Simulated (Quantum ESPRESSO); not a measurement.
**Worked example: self-consistent single point of TiO2 (I4_1/amd, 6 atoms in the cell) in Quantum ESPRESSO**

Level of theory: LDA (PZ), GBRV 1.5 ultrasoft (LDA) pseudopotentials (plane waves; Quantum ESPRESSO).

This input was run:

```fortran
&control
   calculation = 'scf',
   prefix = 'TiO2',
   outdir = './out',
   pseudo_dir = './',
   tprnfor = .true.,
   tstress = .true.,
/
&system
   ibrav = 7,
   celldm(1) = 7.1168522045,
   celldm(3) = 2.512548870495,
   nat = 6,
   ntyp = 2,
   ecutwfc = 50,
   ecutrho = 400,
   occupations = 'smearing',
   smearing = 'fd',
   degauss = 0.00147,
/
&electrons
   conv_thr = 1.0d-10,
/
ATOMIC_SPECIES
Ti    47.8670  ti_lda_v1.4.uspp.F.UPF
O     15.9990  o_lda_v1.2.uspp.F.UPF
ATOMIC_POSITIONS alat
Ti   -0.5000000000    0.0000000000    0.6281372176
Ti    0.0000000000    0.0000000000    0.0000000000
O    -0.5000000000    0.0000000000    0.1055270526
O     0.0000000000    0.0000000000    1.9899387054
O     0.0000000000    0.0000000000    0.5226101651
O    -0.5000000000    0.0000000000    1.1507473827
K_POINTS automatic
4 4 4  0 0 0
```

The program printed (abridged):

```
     G-vector sticks info
     --------------------
     sticks:   dense  smooth     PW     G-vecs:    dense   smooth      PW
     Sum        2179    1087    357                61261    21557    4015

     bravais-lattice index     =            7
     lattice parameter (alat)  =       7.1169  a.u.
     unit-cell volume          =     452.8437 (a.u.)^3
     number of atoms/cell      =            6
     number of atomic types    =            2
     number of electrons       =        48.00
     number of Kohn-Sham states=           29
     kinetic-energy cutoff     =      50.0000  Ry
     charge density cutoff     =     400.0000  Ry
     scf convergence threshold =      1.0E-10
     mixing beta               =       0.7000
     number of iterations used =            8  plain     mixing
     Exchange-correlation= SLA  PZ   NOGX NOGC
                           (   1   1   0   0   0   0   0)

     crystal axes: (cart. coord. in units of alat)
               a(1) = (   0.500000  -0.500000   1.256274 )
               a(2) = (   0.500000   0.500000   1.256274 )
               a(3) = (  -0.500000  -0.500000   1.256274 )

     reciprocal axes: (cart. coord. in units 2 pi/alat)
               b(1) = (  1.000000 -1.000000  0.000000 )
               b(2) = (  0.000000  1.000000  0.398002 )
               b(3) = ( -1.000000  0.000000  0.398002 )

     ./ti_lda_v1.4.uspp.F.UPF
     Pseudo is Ultrasoft + core correction, Zval = 12.0
     Using radial grid of  851 points,  6 beta functions with:
     Q(r) pseudized with  6 coefficients,  rinner =    1.000   1.000   1.000
                                                       1.000   1.000

     ./o_lda_v1.2.uspp.F.UPF
     Pseudo is Ultrasoft + core correction, Zval =  6.0
     Using radial grid of  737 points,  5 beta functions with:
     Q(r) pseudized with  8 coefficients,  rinner =    0.900   0.900   0.900
                                                       0.900   0.900

     atomic species   valence    mass     pseudopotential
     Ti               12.00    47.86700     Ti( 1.00)
     O                 6.00    15.99900     O ( 1.00)

     16 Sym. Ops., with inversion, found ( 8 have fractional translation)

   Cartesian axes

     site n.     atom                  positions (alat units)
         1        Ti     tau(   1) = (  -0.5000000   0.0000000   0.6281372  )
         2        Ti     tau(   2) = (   0.0000000   0.0000000   0.0000000  )
         3        O      tau(   3) = (  -0.5000000   0.0000000   0.1055271  )
         4        O      tau(   4) = (   0.0000000   0.0000000   1.9899387  )
         5        O      tau(   5) = (   0.0000000   0.0000000   0.5226102  )
         6        O      tau(   6) = (  -0.5000000   0.0000000   1.1507474  )

     number of k points=    13  Fermi-Dirac smearing, width (Ry)=  0.0015
                       cart. coord. in units 2pi/alat
        k(    1) = (   0.0000000   0.0000000   0.0000000), wk =   0.0312500
        k(    2) = (  -0.2500000   0.0000000   0.0995006), wk =   0.2500000
        k(    3) = (   0.5000000   0.0000000  -0.1990011), wk =   0.1250000
   [... 10 lines left out ...]

     Dense  grid:    61261 G-vectors     FFT dimensions: (  72,  72,  72)

     Smooth grid:    21557 G-vectors     FFT dimensions: (  48,  48,  48)

     Initial potential from superposition of free atoms

     starting charge      45.9999, renormalised to      48.0000

     negative rho (up, down):  1.334E-03 0.000E+00

     Self-consistent Calculation

     iteration #  1     ecut=    50.00 Ry     beta= 0.70
     Davidson diagonalization with overlap
     ethr =  1.00E-02,  avg # of iterations =  2.0

     negative rho (up, down):  3.046E-03 0.000E+00

     total energy              =    -367.77218338 Ry
     estimated scf accuracy    <       1.15121364 Ry

     iteration #  2     ecut=    50.00 Ry     beta= 0.70
     Davidson diagonalization with overlap
     ethr =  2.40E-03,  avg # of iterations =  5.4

     negative rho (up, down):  9.675E-04 0.000E+00

     total energy              =    -365.05768157 Ry
     estimated scf accuracy    <      23.78243772 Ry

     iteration #  3     ecut=    50.00 Ry     beta= 0.70
     Davidson diagonalization with overlap
     ethr =  2.40E-03,  avg # of iterations =  5.2

     negative rho (up, down):  1.037E-03 0.000E+00

     total energy              =    -368.45895896 Ry
     estimated scf accuracy    <       0.30908928 Ry

   [... 14 blocks of this kind left out ...]

     iteration # 18     ecut=    50.00 Ry     beta= 0.70
     Davidson diagonalization with overlap
     ethr =  1.23E-12,  avg # of iterations =  1.9

     negative rho (up, down):  1.274E-03 0.000E+00

     total energy              =    -368.43264227 Ry
     estimated scf accuracy    <          1.4E-10 Ry

     iteration # 19     ecut=    50.00 Ry     beta= 0.70
     Davidson diagonalization with overlap
     ethr =  2.98E-13,  avg # of iterations =  3.8

     negative rho (up, down):  1.274E-03 0.000E+00

     End of self-consistent calculation

          k = 0.0000 0.0000 0.0000 (  2681 PWs)   bands (ev):

   -48.5127 -48.4418 -25.3556 -25.0905 -25.0905 -25.0094 -25.0094 -24.9120
   -10.2597  -9.1791  -8.9917  -8.6561   3.1106   3.2470   3.2470   3.6392
     4.9948   4.9948   5.0822   6.3856   6.4013   6.4013   6.6597   6.6597
     9.2062  10.0025  11.1856  11.1856  11.2174

          k =-0.2500 0.0000 0.0995 (  2694 PWs)   bands (ev):

   -48.5042 -48.4482 -25.3392 -25.1619 -25.0957 -25.0349 -25.0003 -24.9205
    -9.9512  -9.0284  -8.8868  -8.5814   2.5755   3.1221   3.3015   3.5887
     4.5261   4.9078   5.2828   5.4352   5.7395   6.3247   6.3864   6.6284
    10.1114  10.3991  10.5187  10.7988  11.0711

   [... 11 blocks of this kind left out ...]

     the Fermi energy is     8.5231 ev

!    total energy              =    -368.43264227 Ry
     estimated scf accuracy    <          8.0E-12 Ry
     smearing contrib. (-TS)   =      -0.00000000 Ry
     internal energy E=F+TS    =    -368.43264227 Ry

     The total energy is F=E-TS. E is the sum of the following terms:
     one-electron contribution =    -159.13696502 Ry
     hartree contribution      =     100.54214887 Ry
     xc contribution           =     -64.47396650 Ry
     ewald contribution        =    -245.36385962 Ry

     convergence has been achieved in  19 iterations

     negative rho (up, down):  1.274E-03 0.000E+00

     Forces acting on atoms (cartesian axes, Ry/au):

     atom    1 type  1   force =     0.00000000    0.00000000    0.00000000
     atom    2 type  1   force =    -0.00000000    0.00000000    0.00000000
     atom    3 type  2   force =     0.00000000    0.00000000   -0.00087556
     atom    4 type  2   force =    -0.00000000    0.00000000   -0.00087556
     atom    5 type  2   force =     0.00000000   -0.00000000    0.00087556
     atom    6 type  2   force =     0.00000000    0.00000000    0.00087556

     Total force =     0.001751     Total SCF correction =     0.000001

     negative rho (up, down):  1.274E-03 0.000E+00
          total   stress  (Ry/bohr**3)                   (kbar)     P=      -28.08
  -0.00022336  -0.00000000  -0.00000000          -32.86       -0.00       -0.00
  -0.00000000  -0.00022336   0.00000000           -0.00      -32.86        0.00
  -0.00000000   0.00000000  -0.00012585           -0.00        0.00      -18.51

   JOB DONE.
```

The run converged in 19 iterations.

The starting cell has typed, rounded lattice constants, without a prior relaxation at this level. Its lattice was rescaled by up to half a per cent.

Cost on one core of a shared machine: roughly 30 s.
